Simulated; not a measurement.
Take KH in the zinc blende structure (space group F-43m, No. 216; a hypothetical phase, not in the database extracts checked) as the base.

```
KH
1.0
    0.00000     3.06314     3.06314
    3.06314     0.00000     3.06314
    3.06314     3.06314     0.00000
H K
1 1
Direct
  0.75000   0.75000   0.75000
  0.00000   0.00000   0.00000
```

Cartesian axes are those of the cell as printed.

Level of theory: PBEsol, PAW, 420 eV (scalar-relativistic without spin-orbit coupling).

Before the change:

| Item | Value |
|---|---|
| Valley order | L along ⟨111⟩ 3.54 eV; a point along ⟨100⟩, about 0.9 Å⁻¹ from Γ 3.65 eV; a point along ⟨110⟩, about 0.7 Å⁻¹ from Γ 3.96 eV |

Modification: tensile biaxial strain of 0.34 % in the plane normal to [111], as in epitaxy on a mismatched substrate; the out-of-plane cell vector and the atoms relax.

Question: What does the calculation give for the valley order after the change?

Answer: The valley order (the lowest conduction-band minima on the path, energy above the VBM, named in the base's zone) changes from L along ⟨111⟩ 3.54 eV; a point along ⟨100⟩, about 0.9 Å⁻¹ from Γ 3.65 eV; a point along ⟨110⟩, about 0.7 Å⁻¹ from Γ 3.96 eV to L along [1-1-1] 3.53 eV; L along [111] 3.56 eV; a point along [001], about 0.9 Å⁻¹ from Γ 3.65 eV; a point along [10-1], about 0.7 Å⁻¹ from Γ 3.95 eV.

Question: What happens to the out-of-plane strain?

Answer: The out-of-plane strain is -0.18 %.

The levels and masses belong to the bands next to the band gap. Whether these cells are dynamically stable was not tested.
